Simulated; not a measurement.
**CdSe: response to strain**

Take CdSe in the zinc blende structure (space group F-43m, No. 216; a = 6.007 Å) as the base.

Strains are applied to the cell and any free atomic positions relax.

Method: Kohn–Sham DFT with the LDA functional, run with PAW and 420 eV plane waves, no SOC.

Candidates:
(a) isotropic strain −2.50 %
(b) isotropic strain −3.00 %
(c) isotropic strain +0.50 %
(d) isotropic strain −2.00 %

Notes on the quantities. energy relative to the base: free energy F.

Order them by energy relative to the base, lowest first.

(c) isotropic strain +0.50 % (+1.1 meV/atom), (d) isotropic strain −2.00 % (+19 meV/atom), (a) isotropic strain −2.50 % (+30 meV/atom), (b) isotropic strain −3.00 % (+45 meV/atom)

Stability against distortions was not tested.
